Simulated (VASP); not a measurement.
## TaC: stress against strain

TaC (rock salt, Fm-3m, 10.804 Å³/atom and stress up to 0.06 GPa in the relaxed cell, cube axes along x, y and z) under a strain ε along a cube axis (axis z), the other axes held. LDA in VASP (plane waves, PAW), 600 eV, 18×18×18 Γ-centred mesh, Methfessel-Paxton smearing 0.10 eV; ions are relaxed, or left where forces stay under 0.02 eV/Å, within the symmetry of each cell. Stress is positive for a compressed cell.

Here s stands for strain and y for stress zz.

```csv
strain (%),stress zz (GPa)
-1.50,12.03
-1.00,7.72
-0.50,3.72
0.00,-0.06
0.50,-3.70
1.00,-7.23
1.50,-10.64
3.00,?
```

The 7 complete rows are fitted with a straight line, y against s. Means: s 0, y 0.263. About the means, the sum of products is -52.665 and the sum of squares of s is 7.0000; the slope is their ratio. Least squares gives y = 0.263 - 7.5236·s. Residuals (row less fit): 0.482, -0.067, -0.305, -0.323, -0.201, 0.031, 0.382; standard error 0.352 (degrees of freedom: 5). The slope gives the elastic constant C11 = about 750 GPa.

Q: What does the fit predict for y at s = 3.00, and how far is the calculated value from it?

A: y = 0.263 - 7.5236 × 3.0 = -22.308 GPa. The calculation gives -20.17 GPa, 2.138 GPa above the prediction (6.6 % of the range of y in the table). The row lies outside the fitted rows, so this is an extrapolation. From the scatter of the fitted rows alone, a prediction at this place has a standard error of 0.549 GPa, so the miss is 3.9 times that.

A polynomial of degree 2 through the 12 other runs of the series gives -19.42 there. In a metal these values are sensitive to mesh and smearing; energies are taken to zero smearing, stresses follow the free energy. For TaC: the electron count is odd and the run is not spin-polarised, which forces a metal. Rows are the converged runs of the series near zero and its far end, less any whose ions stayed unrelaxed beside relaxed ones; series whose fitted rows scatter by over a few per cent of the range, as at a crossing or softening among them, aren't shown in this form. Most that stay on the fit to the last digits aren't either.
